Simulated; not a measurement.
The parent structure is Na₂S in the anti-fluorite structure (space group Fm-3m, No. 225).

```xyz
3
Lattice="0.0000 3.2507 3.2507 3.2507 0.0000 3.2507 3.2507 3.2507 0.0000" Properties=species:S:1:pos:R:3 pbc="T T T"
Na     1.6253     1.6253     1.6253
Na     4.8760     4.8760     4.8760
S      0.0000     0.0000     0.0000
```

Cartesian axes are those of the cell as printed.

All numbers come from PBEsol, spin-orbit coupling left out.

For the base:

```
Quantity    Value
--------  -------
Band gap  2.43 eV
```

It is then changed as follows: uniaxial strain ε_zz = +1.00 %, all other strain components held at zero; the atoms relax in the strained cell.

What does the calculation give for the band gap after the change?

The band gap decreases by 0.04 eV, from 2.43 eV to 2.39 eV.

How does this affect the energy relative to the base?

The energy grows by 0.4 meV/atom.

Whether these cells are dynamically stable was not tested.
